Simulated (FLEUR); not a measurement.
**Several settings converged on a (001) slab of As (cut from a parent of space group no. 166; 6 atoms in the cell)**

```yaml
crystal:
  lattice:
    - [3.77880, 0.00000, 0.00000]
    - [-1.88940, 3.27254, 0.00000]
    - [0.00000, 0.00000, 22.34792]
  atoms:
    - { symbol: As, position: [0.00000, 0.00000, 0.37048] }
    - { symbol: As, position: [0.66667, 0.33333, 0.31323] }
    - { symbol: As, position: [0.66667, 0.33333, 0.52862] }
    - { symbol: As, position: [0.33333, 0.66667, 0.47137] }
    - { symbol: As, position: [0.33333, 0.66667, 0.68677] }
    - { symbol: As, position: [0.00000, 0.00000, 0.62952] }
```

Base method: FLEUR with PBE, all-electron FLAPW (FLEUR, film geometry), scalar-relativistic valence.

Base settings: Kmax = 3.6 1/bohr; GmaxXC = 10.8 1/bohr; xcFunctional = pbe; jspins = 1; l_soc = F; mode = hist; fermiSmearingEnergy = 0.00367493 Htr; mesh (inpgen div1-3) = 5 5 1; inpgen gamma flag = false; Gmax = 10.8 1/bohr.

**The k-point mesh**

Moved along: kpt_gamma.

Only quantities that move along the ladder and can be compared are tabulated.

| kpt_div | free energy less the last step's (meV/atom) |
|---|---|
| 2 2 1 | 417.36 |
| 3 3 1 | 34.49 |
| 4 4 1 | -19.85 |
| 5 5 1 | -13.06 |
| 6 6 1 | -7.52 |
| 7 7 1 | -5.19 |
| 10 10 1 | 0.48 |
| 14 14 1 | 0.07 |
| 16 16 1 | -0.26 |
| 22 22 1 | 0.00 |

Coarsest kpt_div that holds the free energy within 1 meV/atom of the last step, with all finer ones: 10 10 1; the step before is off by 5.2 meV/atom.

**The setting dVac**

Moved along: dTilda.

The mesh stays at the base's, so the ladder's end is converged at best in this setting alone.

Only quantities that move along the ladder and can be compared are tabulated.

| dVac | free energy less the last step's (meV/atom) |
|---|---|
| 20.52 bohr | -5.66 |
| 21.02 bohr | -5.50 |
| 22.02 bohr | -2.05 |
| 23.52 bohr | -2.58 |
| 24.52 bohr | -1.26 |
| 26.52 bohr | 0.00 |

State of the free energy at the end of the ladder: still drifting one way, by 2.6 meV/atom over the last two steps, so the last step is no safe reference.

Two neighbours can agree and both be off: 20.52 bohr and 21.02 bohr differ by 0.16 meV/atom in the free energy, yet lie about 5.5 meV/atom from the last step.

On the base run: the starting cell has typed, rounded lattice constants, without a prior relaxation at this level. The slab is cut from that crystal, and its faces are unrelaxed. Its lattice was rescaled by up to half a per cent. Spin polarisation is off, though cut faces can carry moments. Values depend on the basis (sphere radii, cutoffs, local orbitals), which need not be converged.
